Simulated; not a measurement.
## O on the 1x1 (110) surface of tetragonal MoSi2 (cut with top plane Mo + 2 Si), one in a 1x1 cell, started at the site 'hollow Mo-Si-Si'

Host crystal: tetragonal MoSi2, a metal or without a clear band gap (PBE).

Method: PBE (plane waves to 420 eV, PAW).

Set-up: 13 atoms, 6.8 Å thick at the start under the adsorbate (thin: gaps and levels are the slab's own); mesh 8x8x1; 0.1 eV smearing; dipole correction on; 6 atoms held, the rest relaxed; no symmetry held; no spin, no spin-orbit, no U, no dispersion correction. At the end it is bonded to Mo + 2 Si. In PBE this state lies 0.27 eV over the lowest of the starts that converged ('hollow Mo-Si-Si #2').

| Item | Value |
|---|---|
| adsorption energy against ½ O2(g) | -2.72 eV |
| work function of the top face | 4.78 eV |
| change of the work function | 0.57 eV |
| change of the step from the bottom to the top vacuum level, against the clean slab | 0.57 eV |
| energy released by relaxation | 1.22 eV |
| height of the binding atom over the mean of the host atoms within 0.3 Å of the top one | 1.104 Å |
| nearest host atoms of the binding atom | Si at 1.80 Å, Si at 1.88 Å, Mo at 2.11 Å |
| largest move of a host atom | 0.17 Å |
| cost | about 8 core-minutes (a rough figure) |

A negative adsorption energy means that the adsorbate is more stable on the surface than in its reference.
